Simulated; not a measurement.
NaCl: energy against strain

NaCl (rock salt, Fm-3m, 23.095 Å³/atom at rest, cube axes along x, y and z) under a strain ε along a cube axis (axis z), the other axes held. PBE in a plane-wave DFT program (PAW, default set), 420 eV, 10×10×10 Γ-centred mesh, Fermi-Dirac smearing 0.05 eV; ions are relaxed within the symmetry of each cell.

Here s stands for strain and y for E less E0.

```
strain (%)  E less E0 (meV/atom)
----------  --------------------
-1.50                       0.83
-1.00                       0.36
-0.50                       0.09
0.00                        0.00
0.50                        0.08
1.00                        0.32
1.50                        0.71
3.00                           ?
```

### Question
Fit y against s with a parabola, and predict the withheld value at s = 3.00.

### Answer
Least squares gives y = -0.001 - 0.0321·s + 0.3424·s². Residuals (row less fit): 0.012, -0.014, -0.011, 0.001, 0.011, 0.011, -0.011; standard error 0.014 (degrees of freedom: 4). Twice the quadratic coefficient over the volume, 2 × 0.3424 meV × 10⁴ × 0.1602 / 23.095 Å³, is the elastic constant C11 = 48 ± 0.9 GPa. At the withheld row, y = -0.001 - 0.0321 × 3.0 + 0.3424 × 3.0² = 2.984 meV/atom. The calculation gives 2.66 meV/atom, 0.324 meV/atom below the prediction (12.2 % of the range of y in the table). The row lies outside the fitted rows, so this is an extrapolation. From the scatter of the fitted rows alone, a prediction at this place has a standard error of 0.055 meV/atom, so the miss is 5.9 times that.

One order more, fitted to all 13 runs of the series, follows each within 0.01, so the miss is the next term of a smooth law. Rows are the converged runs of the series near zero and its far end; series whose fitted rows scatter by over a few per cent of the range, as at a crossing or softening among them, aren't shown in this form. Most that stay on the fit to the last digits aren't either.
